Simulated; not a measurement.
Starting structure for Li on the 1x1 (10-10) surface of wurtzite ZnO (cut with top plane O + Zn), one in a 1x1 cell, started at the site 'over O at depth 0.9 Å'.

Host crystal: wurtzite ZnO, with a band gap (PBE, scalar-relativistic without spin-orbit coupling).

```
CELL_PARAMETERS angstrom
      3.27949     0.00000     0.00000
      0.00000     5.29379     0.00000
      0.00000     0.00000    28.50000
ATOMIC_POSITIONS crystal
  O  0.50000 0.37743 0.33452
  Zn 0.50000 0.03125 0.34633
  O  0.00000 0.87215 0.36753
  Zn 0.00000 0.49479 0.36289
  O  0.00000 0.37176 0.43285
  Zn 0.00000 0.99599 0.43628
  O  0.50000 0.87015 0.46746
  Zn 0.50000 0.49048 0.46515
  O  0.50000 0.37015 0.53254
  Zn 0.50000 0.99048 0.53485
  O  0.00000 0.87176 0.56715
  Zn 0.00000 0.49599 0.56372
  O  0.00000 0.37215 0.63247
  Zn 0.00000 0.99479 0.63711
  O  0.50000 0.87743 0.66548
  Zn 0.50000 0.53125 0.65367
  Li 0.00000 0.37215 0.71671
```

All values below come from PBE (plane waves to 420 eV, PAW).

Slab: 17 atoms, 9.4 Å thick at the start under the adsorbate (thin: gaps and levels are the slab's own); k 6x4x1, smearing 0.01 eV, dipole-corrected; 8 atoms held, the rest relaxed; start symmetry kept, larger cells not searched; spin-polarised, no spin-orbit, no U, no dispersion correction. Held atoms (counted from 1): 1, 2, 3, 4, 5, 6, 7, 8.

Q: Which atoms move most when this structure relaxes, how far, and what energy is gained?

A: the energy falls by 1.21 eV. The run ends with a moment of 0.1 μB a cell, which comes from the filling of single k-points on this coarse mesh and is no sign of magnetism. At the end it is bonded to 2 O + 3 Zn. In PBE it is, or lies within 0.03 eV of, the lowest of the starts that converged. Moves over a fifth of the largest (Å, atoms counted from 1):

```csv
atom,Δx,Δy,Δz
Li17,0.00,-2.66,-0.10
```

Path of the relaxation:

| step | E − E_final (eV) |
|---|---|
| 1 | 1.208 |
| 3 | 0.948 |
| 6 | 0.360 |
| 8 | 0.195 |
| 10 | 0.130 |
| 12 | 0.058 |
| 15 | 0.003 |
| 18 | 0.000 |
